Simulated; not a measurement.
Surface energy of the (100) surface of cubic CsPbCl3 (a phase of room or higher temperature, not the 0 K ground state) in its 1x1 cell (cut with top plane Cl + Cs, bottom plane 2 Cl + Pb), relaxed from an ideal cut (the real face may reconstruct), with unlike faces, outermost plane spacing 2.87 Å in the ideal cut, worked from total energies, which count from the potentials' own zero.

Computed with PBE (plane waves to 420 eV, PAW).

Set-up: 15 atoms, Cl9Cs3Pb3, 14.3 Å thick at the start; mesh 5x5x1; 0.025 eV smearing; dipole correction on; all atoms relaxed; held to the start's symmetry, so lower structures may exist; no spin, no spin-orbit, no U.

| quantity | value |
|---|---|
| slab, Cl9Cs3Pb3 | -62469.6449 eV |
| bulk cell, Cl3CsPb, on the slab's in-plane mesh | -20823.3465 eV |
| area of one face | 32.833 Å² |

What surface energy follows, as the mean over the slab's two faces?

the slab holds N = 3 bulk cells, so E(slab) − N·E(bulk) = 0.395 eV. Divided by 2A = 65.67 Å² this is 6.0 meV/Å², and with 1 eV/Å² = 16.02 J/m², γ = 0.10 J/m².
